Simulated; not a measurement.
We look at the energy of the reaction as written. Reaction: 2 cell C → cell A + cell B. Negative: the products are lower in energy.

Cell A: a slab of Pb (fcc, Fm-3m) cut along (111), 8 atoms, hexagonal cell of 3.51 Å (10.6 Å²), symmetry P-3m1, 20.0 Å thick under 16 Å of vacuum, in-plane vectors held at the crystal's; planes from bottom to top: Pb × 8; all atoms within 0.5 Å of the crystal's sites, so no reconstruction; spin state with PBE: run without spin, k-point mesh 15×15×1.
```
Pb
1.0
    3.50663     0.00000     0.00000
    1.75332     3.03683     0.00000
    0.00000     0.00000    36.04208
Pb
8
Direct
  0.66667   0.66667   0.22288
  0.00000   0.00000   0.29955
  0.33333   0.33333   0.38025
  0.66667   0.66667   0.46014
  0.00000   0.00000   0.53986
  0.33333   0.33333   0.61975
  0.66667   0.66667   0.70045
  0.00000   0.00000   0.77712
```

Cell B: a slab of Pb (fcc, Fm-3m) cut along (111), 6 atoms, hexagonal cell of 3.51 Å (10.6 Å²), symmetry P-3m1, 14.2 Å thick under 16 Å of vacuum, in-plane vectors held at the crystal's; planes from bottom to top: Pb × 6; all atoms within 0.5 Å of the crystal's sites, so no reconstruction; spin state with PBE: run without spin, k-point mesh 15×15×1.
```xyz
6
Lattice="3.5066 0.0000 0.0000 1.7533 3.0368 0.0000 0.0000 0.0000 30.3158" Properties=species:S:1:pos:R:3 pbc="T T T"
Pb     1.7533     1.0123     8.0379
Pb     3.5066     2.0246    10.8048
Pb     0.0000     0.0000    13.7149
Pb     1.7533     1.0123    16.6009
Pb     3.5066     2.0246    19.5110
Pb     0.0000     0.0000    22.2779
```

Cell C: a slab of Pb (fcc, Fm-3m) cut along (111), 7 atoms, hexagonal cell of 3.51 Å (10.6 Å²), symmetry P-3m1, 16.9 Å thick under 16 Å of vacuum, in-plane vectors held at the crystal's; planes from bottom to top: Pb × 7; all atoms within 0.5 Å of the crystal's sites, so no reconstruction; spin state with PBE: run without spin, k-point mesh 15×15×1.
```yaml
crystal:
  lattice:
    - [3.50663, 0.00000, 0.00000]
    - [1.75332, 3.03683, 0.00000]
    - [0.00000, 0.00000, 33.17893]
  atoms:
    - { symbol: Pb, position: [0.00000, 0.00000, 0.24491] }
    - { symbol: Pb, position: [0.33333, 0.33333, 0.32717] }
    - { symbol: Pb, position: [0.66667, 0.66667, 0.41429] }
    - { symbol: Pb, position: [0.00000, 0.00000, 0.50000] }
    - { symbol: Pb, position: [0.33333, 0.33333, 0.58571] }
    - { symbol: Pb, position: [0.66667, 0.66667, 0.67283] }
    - { symbol: Pb, position: [0.00000, 0.00000, 0.75509] }
```

Computed with an electronic-structure code (plane waves, PAW), the program's default PAW set, cutoff 420 eV, 500 eV for r2SCAN. The structures are at rest with PBE+D3(BJ), within the held lattices; other levels are single points on them. Neutral cells; Fermi-Dirac smearing of at most 0.10 eV in the solids, energies taken to zero width. The lattices are those relaxed with PBE+D3(BJ), so at other levels the solids can be strained, which adds to the spread. A dispersion term (D3(BJ), or D4 for r2SCAN) was computed beside these levels and is taken off wherever the name lacks it. Static lattices, no vibrational contributions. No structure search was made; lower ones may exist. Spin-orbit coupling is left out. No correction for cell size.

What is the computed value (PBE+D3(BJ))?

-0.02 eV, for 2 cell C → cell A + cell B.

List the value at the remaining levels and say how far they part.


| Functional | value (eV) | less PBE+D3(BJ) |
|---|---|---|
| PBE | -0.07 | -0.05 |
| r2SCAN | -0.01 | 0.01 |
| r2SCAN+D4 | 0.00 | 0.02 |

The levels span 0.07 eV, from PBE (-0.07) to r2SCAN+D4 (0.00).

The program is an electronic-structure code.
